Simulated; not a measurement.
# Mn3GaC, pressure series

Take Mn₃GaC in the anti-perovskite structure (space group Pm-3m, No. 221; a = 3.7598 Å; ferromagnetic) as the base.

Cell and atoms are relaxed at each pressure.

Method: PBEsol, PAW, cutoff 420 eV, spin-orbit coupling left out.

```
pressure (GPa)  volume per atom (Å³/atom)
--------------  -------------------------
-1                                 10.675
0                                  10.630
0.3                                     ?
0.7                                10.600
1.5                                10.565
3                                  10.501
5                                  10.420
7.5                                10.323
10                                 10.231
```

Question: Fit the third-order Birch–Murnaghan form P(V) = (3B₀/2)[(V₀/V)^(7/3) − (V₀/V)^(5/3)]·[1 + (3/4)(B₀′ − 4)((V₀/V)^(2/3) − 1)] (squares taken in P) to the rows shown and predict the withheld row.

Answer: Least squares on the printed values gives V₀ = 10.630 Å³/atom, B₀ = 239 GPa, B₀′ = 4.6; this predicts 10.617 Å³/atom, and the run gives 10.617 Å³/atom, in agreement.

The magnetic state is the one reached from the starting moments; the real material's order can differ, and small cells can't hold many antiferromagnetic ones. Load acts through the strain it causes; cell and atoms are relaxed under it. Stability against distortions was not tested. No other phases were tried under pressure.
